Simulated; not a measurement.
Start of a relaxation of SnS2 on HfS2 (HfS2 octahedral (1T); SnS2 octahedral (1T); facing atoms over hollows or bridges; layers strained to one cell):

```xyz
6
Lattice="3.6177 0.0000 0.0000 -1.8089 3.1330 0.0000 0.0000 0.0000 26.9600" Properties=species:S:1:pos:R:3 pbc="T T T"
S      1.8089     1.0443     9.0000
Hf     0.0000     0.0000    10.4500
S      0.0000     2.0887    11.9000
S      0.0000     0.0000    15.0000
Sn     0.0000     2.0887    16.4800
S      1.8089     1.0443    17.9600
```

All values below come from PBE+D3(BJ) (plane waves to 420 eV, PAW). No spin–orbit coupling. Its k-point mesh 9×9×1, Fermi–Dirac width 0.01 eV. A dipole correction is on.

Held fixed: the whole cell; free forces relaxed under 0.012 eV/Å.

### Question
What does it relax into, and how much energy is released?

### Answer
The energy falls by 0.006 eV, and the end has space group P3m1, which the start had and the run cannot lower; the largest move of an atom within the cell is 0.062 Å (S4).

```xyz
6
Lattice="3.6177 0.0000 0.0000 -1.8089 3.1330 0.0000 0.0000 0.0000 26.9600" Properties=species:S:1:pos:R:3 pbc="T T T"
S      1.8089     1.0443     9.0399
Hf     0.0000     0.0000    10.4943
S      0.0000     2.0887    11.9473
S      0.0000     0.0000    14.9379
Sn     0.0000     2.0887    16.4357
S      1.8089     1.0443    17.9348
```
